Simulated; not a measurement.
LiCl: response to strain

The parent structure is LiCl in the rock salt structure (space group Fm-3m, No. 225; a = 5.150 Å). Axes: x, y, z lie along the cube axes.

Strains are applied to the cell and any free atomic positions relax; under biaxial strain the out-of-plane vector relaxes too.

Method: PBE/PAW, no spin-orbit coupling.

Candidates:
(a) uniaxial strain ε_xx = −4.98 %
(b) isotropic strain +5.86 %
(c) uniaxial strain ε_zz = −2.49 %
(d) biaxial strain +3.88 %, plane normal [110], relaxed out of plane

Notes on the quantities. energy relative to the base: free energy F.

### Question
Order them by energy relative to the base, highest first.

### Answer
(b) isotropic strain +5.86 % (+43 meV/atom), (d) biaxial strain +3.88 %, plane normal [110], relaxed out of plane (+10 meV/atom), (a) uniaxial strain ε_xx = −4.98 % (+8.5 meV/atom), (c) uniaxial strain ε_zz = −2.49 % (+1.9 meV/atom)

A biaxial case was relaxed in a doubled cell and then solved in the primitive one. Stability against distortions was not tested.
